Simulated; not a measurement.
Cost and result by functional for the surface energy of the (10-11) surface of hexagonal (lonsdaleite) Ge in its 1x1 cell, outermost plane spacing 0.52 Å in the ideal cut (one of several cuts of this face), in the program (plane waves, PAW). Single points on the PBE structure, on one kind of machine; costs are rough ratios of the slab run's core time (references not counted) to the cheapest single point. r2SCAN's cost holds its higher cutoff (500 against 420 eV). Differences are taken against r2SCAN for comparison alone: no measured value is at hand, so the table doesn't rank accuracy.

Slab: 16 atoms, 11.0 Å thick at the start; k 7x4x1, smearing 0.025 eV, dipole-corrected; all atoms relaxed; held to the part of the start's symmetry that mesh and held atoms allow; no spin (no spin-polarised run to compare, though such a face may carry moments), no spin-orbit, no U. The slab shows no gap on its mesh. These notes are the PBE run's.

| functional | relative cost | surface energy (J/m²) | less r2SCAN (J/m²) |
|---|---|---|---|
| PBEsol | 1 | 1.19 | -0.11 |
| RPBE | 1 | 0.94 | -0.35 |
| LDA | 1 | 1.28 | -0.02 |
| r2SCAN | 2 | 1.29 | 0.00 |
| PBE (the relaxed run's value) | – | 1.05 | -0.25 |

The values span 0.35 J/m², while the single points' costs differ by a factor of roughly 2. Differences are of unrounded values.

The program is a first-principles code.
